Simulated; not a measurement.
## H on monolayer 1H MoS2, one in a 3x3 cell, started at the site 'top S'

The numbers are results of r2SCAN, at the PBE geometry and the start's symmetry (plane waves to 500 eV, PAW), not measurements.

Model: 28-atom slab, 2x2x1 mesh, Fermi-Dirac 0.01 eV, dipole correction, single point; on the structure that PBE left under its start's symmetry; spin-polarised, ending with about 1.0 μB a cell, a value that depends on the mesh; orders that need a larger cell were not tried, no spin-orbit, no U, no dispersion correction. The slab shows no gap on its mesh. The program's check for a lower electronic state was not made. At the end it is bonded to S. In PBE it is, or lies within 0.03 eV of, the lowest of the starts that converged; the order may differ at this level.

```json
{
 "adsorption energy against ½ H2(g) at the same level": "186 kJ/mol",
 "work_function_of_the_top_face": "4.00 eV",
 "change_of_the_step_from_the_bottom_to_the_top_vacuum_level_against_the_clean_slab": "-0.49 eV",
 "height of the binding atom over the mean of the host atoms within 0.3 Å of the top one": "1.354 Å",
 "nearest_host_atoms_of_the_binding_atom": "S at 1.40 Å, Mo at 3.44 Å, Mo at 3.45 Å",
 "cost": "roughly 6 core-minutes"
}
```

A negative adsorption energy means that the adsorbate is more stable on the surface than in its reference.
